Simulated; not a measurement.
**Evanescent states of CuI (F-43m, zinc blende, 2 atoms a cell, 26.6 Å³ an atom) along the normal of (110)**

Method: r2SCAN (plane waves, PAW).

No gap correction and no spin-orbit coupling.

Energies count from the valence-band top; κ is the least over a 8×6 mesh across the current.

| E (eV) | κ (1/Å) | where |
|---|---|---|
| 0.05 | 0.052 | Γ |
| 0.15 | 0.086 | Γ |
| 0.25 | 0.107 | Γ |
| 0.35 | 0.121 | Γ |
| 0.45 | … | Γ |
| 0.55 | … | Γ |
| 0.65 | … | Γ |
| 0.75 | … | Γ |
| 0.85 | … | Γ |
| 0.95 | … | Γ |
| 1.05 | … | Γ |
| 1.15 | … | Γ |
| 1.25 | … | Γ |
| 1.35 | 0.121 | Γ |
| 1.45 | 0.108 | Γ |
| 1.55 | 0.091 | Γ |
| 1.65 | 0.067 | Γ |

### Question
Fill in the missing entries.

### Answer

- 0.45, κ (1/Å): 0.131
- 0.55, κ (1/Å): 0.138
- 0.65, κ (1/Å): 0.142
- 0.75, κ (1/Å): 0.145
- 0.85, κ (1/Å): 0.145
- 0.95, κ (1/Å): 0.144
- 1.05, κ (1/Å): 0.141
- 1.15, κ (1/Å): 0.137
- 1.25, κ (1/Å): 0.130
